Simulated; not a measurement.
Starting structure for the (101) surface of rutile IrO2 in its 1x1 cell (cut with top plane 2 O, bottom plane 2 O), outermost plane spacing 1.00 Å in the ideal cut (one of several cuts of this face), with 4 O a cell over the bulk's ratio.

```
CELL_PARAMETERS angstrom
      4.52920     0.00000     0.00000
      0.00000     5.53403     0.00000
      0.00000     0.00000    27.50000
ATOMIC_POSITIONS crystal
  O  0.19157 0.29341 0.29260
  O  0.30843 0.79341 0.29260
  O  0.69157 0.53677 0.32886
  O  0.80843 0.03677 0.32886
  Ir 0.00000 0.33018 0.35804
  Ir 0.50000 0.83018 0.35804
  O  0.19157 0.62358 0.38723
  O  0.30843 0.12358 0.38723
  O  0.69157 0.86695 0.42349
  O  0.80843 0.36695 0.42349
  Ir 0.00000 0.66036 0.45268
  Ir 0.50000 0.16036 0.45268
  O  0.19157 0.95376 0.48187
  O  0.30843 0.45376 0.48187
  O  0.69157 0.19713 0.51813
  O  0.80843 0.69713 0.51813
  Ir 0.00000 0.99053 0.54732
  Ir 0.50000 0.49053 0.54732
  O  0.19157 0.28394 0.57651
  O  0.30843 0.78394 0.57651
  O  0.69157 0.52730 0.61277
  O  0.80843 0.02730 0.61277
  Ir 0.00000 0.32071 0.64196
  Ir 0.50000 0.82071 0.64196
  O  0.19157 0.61412 0.67114
  O  0.30843 0.11412 0.67114
  O  0.69157 0.85748 0.70740
  O  0.80843 0.35748 0.70740
```

Computed with PBE (plane waves to 420 eV, PAW).

Set-up: 28 atoms, Ir8O20, 11.4 Å thick at the start; mesh 8x7x1; 0.1 eV smearing; dipole correction on; all atoms relaxed; symmetry of the start imposed; no spin, no spin-orbit, no U.

Task: Which atoms move most when this structure relaxes, how far, and what energy is gained?

Result: the energy falls by 4.42 eV. Moves over a fifth of the largest (Å, atoms counted from 1):

```json
[
 {"atom": "O1", "Δx": "0.18", "Δy": "0.35", "Δz": "0.30"},
 {"atom": "O2", "Δx": "-0.18", "Δy": "0.35", "Δz": "0.30"},
 {"atom": "O27", "Δx": "0.18", "Δy": "-0.35", "Δz": "-0.30"},
 {"atom": "O28", "Δx": "-0.18", "Δy": "-0.35", "Δz": "-0.30"},
 {"atom": "O3", "Δx": "0.06", "Δy": "0.15", "Δz": "0.11"},
 {"atom": "O4", "Δx": "-0.06", "Δy": "0.15", "Δz": "0.11"},
 {"atom": "O25", "Δx": "0.06", "Δy": "-0.15", "Δz": "-0.11"},
 {"atom": "O26", "Δx": "-0.06", "Δy": "-0.15", "Δz": "-0.11"},
 {"atom": "Ir5", "Δx": "-0.01", "Δy": "0.10", "Δz": "-0.09"},
 {"atom": "Ir6", "Δx": "0.01", "Δy": "0.10", "Δz": "-0.09"},
 {"atom": "Ir23", "Δx": "0.01", "Δy": "-0.10", "Δz": "0.09"},
 {"atom": "Ir24", "Δx": "-0.01", "Δy": "-0.10", "Δz": "0.09"}
]
```

Path of the relaxation:

| step | E − E_final (eV) | largest force component (eV/Å) |
|---|---|---|
| 1 | 4.419 | 6.217 |
| 2 | 0.993 | 2.991 |
| 3 | 0.313 | 1.716 |
| 4 | 0.052 | 0.266 |
| 5 | 0.007 | 0.088 |
| 6 | 0.001 | 0.060 |
| 7 | 0.000 | 0.025 |
| 8 | 0.000 | 0.009 |
